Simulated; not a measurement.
The reference is KTaO3 in the cubic perovskite structure (space group Pm-3m, No. 221; a = 3.989 Å).

Structures relaxed with r2SCAN (PAW, no spin-orbit coupling), earlier PAW set.

Base:

Simulated powder pattern, Cu Kα1, λ = 1.54056 Å (kinematic, ideal powder, no thermal factors, no anomalous dispersion; the 10 strongest lines at most, above 2 %, up to 2θ = 90°):

```tsv
2θ (°)	I/Imax (%)	hkl
22.27	69	(100)
31.69	100	(110)
39.08	8.0	(111)
45.43	32	(200)
51.16	32	(210)
56.45	40	(211)
66.20	19	(220)
70.80	16	(221)
75.27	18	(310)
88.24	7.4	(320)
```

The change: a fraction x = 0.5 of the Ta sites is given to Lu, ordered in a cell of 10 atoms (starting symmetry P4/mmm) and fully relaxed.

Starting cell:

```xyz
10
Lattice="-4.1506 0.0000 0.0000 0.0000 -4.1506 -4.1506 0.0000 -4.1506 4.1506" Properties=species:S:1:pos:R:3 pbc="T T T"
K      0.0000     0.0000     0.0000
K      0.0000    -4.1506     0.0000
Lu    -2.0753    -2.0753    -2.0753
Ta    -2.0753    -2.0753     2.0753
O      0.0000    -2.0753    -2.0753
O      0.0000    -2.0753     2.0753
O     -2.0753    -6.2259     0.0000
O     -2.0753    -2.0753     0.0000
O     -2.0753    -4.1506    -2.0753
O     -2.0753    -4.1506     2.0753
```

After the change:

Simulated powder pattern, Cu Kα1, λ = 1.54056 Å (kinematic, ideal powder, no thermal factors, no anomalous dispersion; the 10 strongest lines at most, above 2 %, up to 2θ = 90°):

```tsv
2θ (°)	I/Imax (%)	hkl
21.29	69	(110)
21.54	33	(001)
30.29	51	(200)
30.47	100	(111)
43.36	33	(220)
48.79	16	(310)
48.91	16	(221)
53.92	41	(311)
54.26	20	(202)
63.41	20	(222)
```

The indices refer to each structure's own conventional cell; one index is shown for lines that coincide. The space group is now P4/mmm (No. 123).

The magnetic state is the one reached from the starting moments; the real material's order can differ, and small cells can't hold many antiferromagnetic ones. Each cell is one ordered arrangement of few atoms, which overstates ordering effects compared with a random alloy. Whether these cells are dynamically stable was not tested. No Hubbard U is applied, and correlation can decide whether such a compound is a metal.
